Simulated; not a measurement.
# Cs2AgBiBr6: response to strain

Consider Cs2AgBiBr6 (space group Fm-3m, No. 225).

```xyz
10
Lattice="0.0000 5.4982 5.4982 5.4982 0.0000 5.4982 5.4982 5.4982 0.0000" Properties=species:S:1:pos:R:3 pbc="T T T"
Bi     0.0000     0.0000     0.0000
Ag     5.4982     5.4982     5.4982
Cs     2.7491     2.7491     2.7491
Cs     8.2472     8.2472     8.2472
Br     5.4982     2.8090     5.4982
Br     8.1873     5.4982     5.4982
Br     5.4982     8.1873     5.4982
Br     2.8090     5.4982     5.4982
Br     5.4982     5.4982     2.8090
Br     5.4982     5.4982     8.1873
```

Cartesian axes are those of the cell as printed.

Strains are applied to the cell and any free atomic positions relax; under biaxial strain the out-of-plane vector relaxes too.

Calculations: LDA (plane waves to 420 eV, PAW, scalar-relativistic without spin-orbit coupling).

```json
[
 {"variant": "base", "smallest direct gap": "2.20 eV", "out-of-plane strain": "–"},
 {"variant": "biaxial strain −3.00 %, plane normal [001], relaxed out of plane", "smallest direct gap": "2.09 eV", "out-of-plane strain": "+2.11 %"},
 {"variant": "biaxial strain −2.25 %, plane normal [001], relaxed out of plane", "smallest direct gap": "2.16 eV", "out-of-plane strain": "+1.57 %"},
 {"variant": "biaxial strain −1.50 %, plane normal [001], relaxed out of plane", "smallest direct gap": "2.18 eV", "out-of-plane strain": "+1.03 %"},
 {"variant": "biaxial strain −0.75 %, plane normal [001], relaxed out of plane", "smallest direct gap": "2.19 eV", "out-of-plane strain": "+0.50 %"}
]
```

Spin-orbit coupling, missing from the scalar runs, can matter with Bi. No phonon test of stability was made.

The program is a first-principles code.
